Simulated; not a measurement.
A self-consistent single point of AgCl (Fm-3m, 2 atoms in the cell) with the unnamed code.

Method: HSE06, PAW files made with PBE (plane waves; the unnamed code).

```
CELL_PARAMETERS angstrom
      0.00000     2.82923     2.82923
      2.82923     0.00000     2.82923
      2.82923     2.82923     0.00000
ATOMIC_POSITIONS crystal
  Ag 0.00000 0.00000 0.00000
  Cl 0.50000 0.50000 0.50000
```

Reference input (self-consistent single point, DFT, PBE0, plane waves, PAW files made with PBE): basis.ecutwfc = 420 eV; kpoints.mp_grid.grid = 8 8 8; hamiltonian.xc = pbe0; hamiltonian.pseudopotentials = {kind: paw} (the program's default PAW files); scf.occupations.method = fixed. This run's input differs from it in these lines:

Unnamed-code input:
```diff
@@ -14,3 +14,3 @@
 hamiltonian:
-  xc: pbe0
+  xc: hse06
   pseudopotentials: { paw: { folder: ./paw }, kind: paw }
```

Output, abridged:

```
   [... inner SCF lines left out ...]
SCF 1 stopped early in 6 iterations: F = -8670.955751 eV  dr2 = 1.74e-6
Functional: x = pbe(κ = 0.804, μ = 0.2195149727645171) + 0.25 (exact − pbe) at short range (hse, ω = 0.20786987370883472 Å⁻¹), c = pbe(β = 0.06672455060314922); HSE06 as pw.x's `hse` composes it (authors' and Libxc's form: `xc: wpbeh`)
Exchange kernel: α = 0.2500, screened, ω = 0.2079 Å⁻¹, Wigner–Seitz truncation, v(0) = 1046.9310 eV·Å³, q-mesh 8×8×8, nearest image of the exchange supercell L = 32.01 Å, pair-density grid 15×15×15, without the augmentation charges, whose exchange [...]
SCF 2 stopped early in 6 iterations: F = -8675.128063 eV  dr2 = 2.80e-6
hybrid outer 1: dexx = +9.448e-3 eV, tail = 3.24e-5 eV
Exchange kernel: α = 0.2500, screened, ω = 0.2079 Å⁻¹, Wigner–Seitz truncation, v(0) = 1046.9310 eV·Å³, q-mesh 8×8×8, nearest image of the exchange supercell L = 32.01 Å, pair-density grid 15×15×15, without the augmentation charges, whose exchange [...]
SCF 3 converged in 4 iterations: F = -8675.128261 eV  dr2 = 1.23e-10
hybrid outer 2: dexx = +3.879e-7 eV, tail = 2.70e-8 eV, Δε = 2.05e-3 eV (about 6.59e-5 eV left of the loop's levels)
hybrid SCF converged: 2 outer / 10 inner (+6 warm-up), last move |dexx| = 3.88e-7 eV, tail = 2.70e-8 eV
Stability not checked (fock_operator)
Free energy (F): -8675.128262 eV
Frozen-core exchange: fock
Internal energy: -8675.128262 eV  (E = F + TS)
E sigma→0 (E₀):  -8675.128262 eV
Fermi energy:    6.031897 eV
--- Forces (eV/Å), atoms counted from 1 ---
  atom   1  Ag    -0.00000000     0.00000000    -0.00000000
  atom   2  Cl     0.00000000     0.00000000    -0.00000000
--- Stress (GPa, compression-positive) ---
       -1.119103      -0.000000      -0.000000
        0.000000      -1.119103       0.000000
        0.000000      -0.000000      -1.119103
  P = ⅓ Tr σ = -1.1191 GPa (-11.191 kbar)
  The stress holds the Pulay correction. Without it, at fixed plane waves, as pw.x and ABINIT print it: P = -1.2057 GPa
```

The run converged, with 16 iterations in all over 3 SCF loops. Against the reference run the pressure goes from -1.27 to -1.12 GPa and the gap on the mesh goes from 3.128 to 2.436 eV.

The starting cell comes from a database of computed structures (which also holds hypothetical and non-ambient phases and stackings), without a prior relaxation at this level. Its lattice was rescaled by a random factor within 2.5 % of one. The unnamed code's pressure includes its estimate of the finite-basis (Pulay) stress.

Cost on one core of a shared machine: roughly 60 s.
